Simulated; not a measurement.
Take a 16-atom supercell of ZrC in the rock salt structure (space group Fm-3m, No. 225) at its relaxed geometry as the base.

```yaml
crystal:
  lattice:
    - [0.00000, 4.71144, 4.71144]
    - [4.71144, 0.00000, 4.71144]
    - [4.71144, 4.71144, 0.00000]
  atoms:
    - { symbol: C, position: [0.00000, 0.00000, 0.00000] }
    - { symbol: C, position: [0.00000, 0.00000, 0.50000] }
    - { symbol: C, position: [0.00000, 0.50000, 0.00000] }
    - { symbol: C, position: [0.00000, 0.50000, 0.50000] }
    - { symbol: C, position: [0.50000, 0.00000, 0.00000] }
    - { symbol: C, position: [0.50000, 0.00000, 0.50000] }
    - { symbol: C, position: [0.50000, 0.50000, 0.00000] }
    - { symbol: C, position: [0.50000, 0.50000, 0.50000] }
    - { symbol: Zr, position: [0.25000, 0.25000, 0.25000] }
    - { symbol: Zr, position: [0.25000, 0.25000, 0.75000] }
    - { symbol: Zr, position: [0.25000, 0.75000, 0.25000] }
    - { symbol: Zr, position: [0.25000, 0.75000, 0.75000] }
    - { symbol: Zr, position: [0.75000, 0.25000, 0.25000] }
    - { symbol: Zr, position: [0.75000, 0.25000, 0.75000] }
    - { symbol: Zr, position: [0.75000, 0.75000, 0.25000] }
    - { symbol: Zr, position: [0.75000, 0.75000, 0.75000] }
```

Computed with r2SCAN, PAW, 500 eV (no spin-orbit coupling).

Before the change:

The pressure is 0.0 GPa.

Modification: one C atom is replaced by Os, atoms relaxed at fixed cell, starting from a slightly rattled geometry.

Tabulated Pauling electronegativity and covalent radius: C 2.55, 0.76 Å; Os 2.20, 1.44 Å.

Problem. What does the calculation give for the largest displacement of a host atom from its site in the perfect cell after the change?

Solution. The largest displacement of a host atom from its site in the perfect cell comes out as 0.10 Å.

Problem. Predict the new pressure.

Solution. The pressure goes from zero to 18.9 GPa.

The cell is small, so the values are those of an ordered compound at a high defect concentration; dilute-limit values will differ. The final runs are not spin-polarised. The defect cell is not spin-polarised.
